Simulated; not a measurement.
# Si on the 1x1 (111) surface of fcc Al, one in a 2x2 cell, started at the site 'hollow Al-Al-Al over Al at depth 4.6 Å'

Calculation: PBE (plane waves to 420 eV, PAW).

Set-up: 17 atoms, 7.0 Å thick at the start under the adsorbate (thin: gaps and levels are the slab's own); mesh 6x6x1; 0.1 eV smearing; dipole correction on; 8 atoms held, the rest relaxed; symmetry of the start imposed; spin-polarised, no spin-orbit, no U, no dispersion correction. The starting moment vanished. At the end it is bonded to 3 Al. In PBE it is, or lies within 0.03 eV of, the lowest of the starts that converged.

adsorption energy against bulk silicon, per atom (not a free atom): 0.64 eV
work function of the top face: 4.75 eV
change of the work function: 0.72 eV
change of the step from the bottom to the top vacuum level, against the clean slab: 0.84 eV
energy released by relaxation: 0.12 eV
height of the binding atom over the mean of the host atoms within 0.3 Å of the top one: 1.787 Å
magnetic moment of the cell: 0.00 μB
nearest host atoms of the binding atom: Al at 2.46 Å, Al at 2.46 Å, Al at 2.46 Å
largest move of a host atom: 0.09 Å
cost: very roughly 3 core-minutes

A negative adsorption energy means that the adsorbate is more stable on the surface than in its reference.
